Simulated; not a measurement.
## Cu3N: energy against volume

Cu3N (anti-ReO3 type, Pm-3m, 14.011 Å³/atom and stress up to 0.01 GPa in the relaxed cell, cube axes along x, y and z) under an equal strain ε along all three axes. PBE in a plane-wave DFT program (PAW, default set), 420 eV, 9×9×9 Γ-centred mesh, Fermi-Dirac smearing 0.05 eV; ions are relaxed, or left where forces stay under 0.02 eV/Å, within the symmetry of each cell.

Here V stands for volume and E for E less E0.

```csv
volume (Å³/atom),E less E0 (meV/atom),pressure (GPa)
13.268,15.87,7.21
13.513,6.89,4.59
13.760,1.70,2.19
14.011,0.00,0.00
14.265,1.61,-2.00
14.521,6.32,-3.82
14.781,13.87,-5.48
15.310,?,?
```

The 7 complete rows are fitted with the third-order Birch-Murnaghan form, a cubic in V^(-2/3), E against V. With u = V^(-2/3) - 0.172, the rows have u = 0.006428, 0.004265, 0.002149, 0.000063, -0.001986, -0.003990, -0.005966. Least squares gives E = 0.007 - 49.4·u + 386315·u² + 827209·u³. Residuals (row less fit): -0.001, 0.002, 0.007, -0.005, -0.012, 0.018, -0.006; standard error 0.014 (degrees of freedom: 3). Its minimum lies at u = 0.000064, so V0 = (0.172064)^(-3/2) = 14.01. There d²E/du² = 772900 and d³E/du³ = 4963000, so B0 = (4/9) × 14.01^(-7/3) × 772900 × 0.160218 = 116 GPa (the last factor turns the table's units into GPa).

### Question
Predict the withheld E at V = 15.310 from the fit, and compare with the calculation.

### Answer
u = -0.009813, so E = 0.007 - 49.4 × (-0.009813) + 386315 × (-0.009813)² + 827209 × (-0.009813)³ = 36.910 meV/atom. The calculation gives 36.85 meV/atom, 0.060 meV/atom below the prediction (0.2 % of the range of E in the table). The row lies outside the fitted rows, so this is an extrapolation. From the scatter of the fitted rows alone, a prediction at this place has a standard error of 0.087 meV/atom, so the miss is 0.7 times that.

This level leaves no gap over 0.05 eV at strain -1.80 %. The start is a measured cell from the literature; how it stands against other phases or cation orders wasn't checked. Other structures, which can take over under pressure, weren't tried. The same form fitted to the pressure column gives B0' = 4.8. Rows are the converged runs of the series near zero and its far end; series whose fitted rows scatter by over a few per cent of the range, as at a crossing or softening among them, aren't shown in this form.
